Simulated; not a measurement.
BaS: uniaxial strain ε_zz = +1.00 %

Consider BaS in the rock salt structure (space group Fm-3m, No. 225; a = 6.429 Å). Axes: x, y, z lie along the cube axes.

The change: the cell is stretched by 1.00 % along z with no lateral relaxation, atoms relaxed at fixed cell.

Level of theory: PBE (plane waves to 420 eV, PAW, without spin-orbit coupling). k-mesh 9×9×9 (Γ-centred); smearing 0.05 eV (Fermi–Dirac).

```json
[
 {"quantity": "volume per atom", "base": "33.21 Å³", "changed": "33.54 Å³", "shift": "+0.33 Å³"},
 {"quantity": "shortest interatomic distance", "base": "3.214 Å", "changed": "3.214 Å", "shift": "0.000 Å"},
 {"quantity": "energy relative to the base (free energy F)", "base": "0 meV/atom", "changed": "+0.9 meV/atom", "shift": "+0.9 meV/atom"},
 {"quantity": "pressure (mean of the normal stresses, compression positive)", "base": "-0.01 GPa", "changed": "-0.40 GPa", "shift": "-0.396 GPa"},
 {"quantity": "band gap", "base": "2.23 eV", "changed": "2.24 eV", "shift": "+0.003 eV"},
 {"quantity": "gap character", "base": "–", "changed": "indirect, Γ → X", "shift": "–"},
 {"quantity": "smallest direct gap", "base": "2.35 eV", "changed": "2.36 eV", "shift": "+0.01 eV"},
 {"quantity": "electron mass", "base": "1.3 mₑ along k, 0.34 mₑ across (at X)", "changed": "1.3 mₑ along k, 0.34 mₑ across (at X)", "shift": "–"},
 {"quantity": "valence-band top at Γ (three highest levels, from the VBM)", "base": "0.00, 0.00, 0.00 eV", "changed": "0.00, 0.00, -0.03 eV", "shift": "–"},
 {"quantity": "valley order (the lowest conduction-band minima on the path, energy above the VBM, named in the base's zone)", "base": "X along ⟨100⟩ 2.23 eV; Γ 3.59 eV", "changed": "X along [100] 2.24 eV; X along [001] 2.24 eV; Γ 3.53 eV", "shift": "–"},
 {"quantity": "stress (xx, yy, zz, yz, xz, xy; compression positive)", "base": "–", "changed": "(-0.18, -0.18, -0.85, 0.00, 0.00, 0.00) GPa", "shift": "–"}
]
```

Final structure:

```
CELL_PARAMETERS angstrom
      0.00000     3.21440     3.24655
      3.21440     0.00000     3.24655
      3.21440     3.21440     0.00000
ATOMIC_POSITIONS crystal
  Ba 0.00000 0.00000 0.00000
  S  0.50000 0.50000 0.50000
```

Masses are band curvatures over ±0.01 Å⁻¹ around the edge. Along k means along the line from Γ to the band edge. Whether these cells are dynamically stable was not tested. Labels are those of the standard path for the cell's own space group.

The program is an electronic-structure code.
